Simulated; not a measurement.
Some atoms of an NVE trajectory of LiF (rock salt), cell Li32F32, with the crystal as the starting point [in the run: it stayed crystalline; mean temperature 555 K (target 560 K); density 2.36 g/cm³, volume +11 % from the start crystal's]; time step 1.5 fs, velocity Verlet. All values below come from PBE (plane waves, PAW). On the run's last frame a denser k-mesh moved the forces by 0.003 eV/Å rms, the static pressure by -0.09 GPa and the free energy by -2 meV/atom, which is about how far such values are converged.

```
atom  mass (u)                 x y z (Å)                      v (Å/fs)                F (eV/Å)
----  --------  ------------------------  ----------------------------  ----------------------
F14     18.998   1.89244 1.75678 6.30572   0.006535 0.000734 -0.000663  0.1531 -0.7252 -0.0028
Li18     6.940  -0.12667 5.85565 2.24476   0.005000 -0.002858 0.004134  -0.0103 0.3167 -0.5295
F31     18.998  -0.11861 3.78307 6.13282  -0.001489 0.006241 -0.003288   -0.3196 0.1898 0.5059
F45     18.998  6.27803 -0.36668 4.26393  -0.000844 0.004491 -0.010334   -0.4178 0.0260 0.1485
```

### Question
Give their positions one step later.

### Answer
x' = x + vΔt + FΔt²/(2m), with 1 eV/(Å·u) = 0.0096485 Å/fs².
```tsv
atom	x' y' z' (Å)
F14	1.90234 1.75747 6.30472
Li18	-0.11918 5.85186 2.25014
F31	-0.12103 3.79254 6.12817
F45	6.27652 -0.35993 4.24851
```
